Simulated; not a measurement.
The reference is TaN in the rock salt structure (space group Fm-3m, No. 225; a = 4.396 Å).

The other end (x = 1) is VN in the rock salt structure (space group Fm-3m, No. 225; weakly magnetic (sensitive to the mesh)): 8.63 Å³/atom, gap zero.

Method: r2SCAN (plane waves to 500 eV, PAW, scalar-relativistic without spin-orbit coupling).

For the base:

* **Largest site moment**: 0.00 μB
* **Magnetic state**: not spin-polarised

Now apply this change: a fraction x = 0.25 of the Ta sites is given to V, ordered in a cell of 8 atoms (starting symmetry C2/m) and fully relaxed.

Tabulated Pauling electronegativity and covalent radius: Ta 1.50, 1.70 Å; V 1.63, 1.53 Å.

Starting cell:

```xyz
8
Lattice="0.0000 -2.1633 -2.1633 -2.1633 -2.1633 4.3266 -4.3266 2.1633 -2.1633" Properties=species:S:1:pos:R:3 pbc="T T T"
N      0.0000     0.0000     0.0000
N     -2.1633     0.0000    -2.1633
N     -2.1633    -2.1633     0.0000
N     -4.3266     0.0000     0.0000
Ta    -4.3266    -2.1633     0.0000
V     -2.1633    -2.1633     2.1633
Ta    -4.3266     0.0000    -2.1633
Ta    -2.1633     0.0000     0.0000
```

Q: How does this affect the mixing energy?

A: The mixing energy comes out as -0.08 eV/atom (to 0.01 eV only: unlike meshes or grids).

Q: Estimate the effect on the deviation of the volume from the linear.

A: The deviation of the volume from the linear (Vegard-type) interpolation comes out as +2.7 %.

Q: Estimate the effect on the largest site moment.

A: The largest site moment goes from zero to 1.67 μB.

Q: Estimate the effect on the magnetic state.

A: The magnetic state becomes ferromagnetic (base: not spin-polarised). With one V atom per cell, the V moments can only be parallel.

The magnetic state is the one reached from the starting moments; the real material's order can differ, and small cells can't hold many antiferromagnetic ones. Each cell is one ordered arrangement of few atoms, which overstates ordering effects compared with a random alloy. Whether these cells are dynamically stable was not tested. In pure VN the starting moment of 2 μB on V fell to 0.3 μB. Both end members were held in the cubic rock salt structure, while the mixed cell was free to distort, which can make its mixing energy more negative. Spin-polarised in the final run: Ta3VN4 and VN; the other runs are not. This is not the structure that TaN has at room temperature and ambient pressure.

The program is an electronic-structure code.
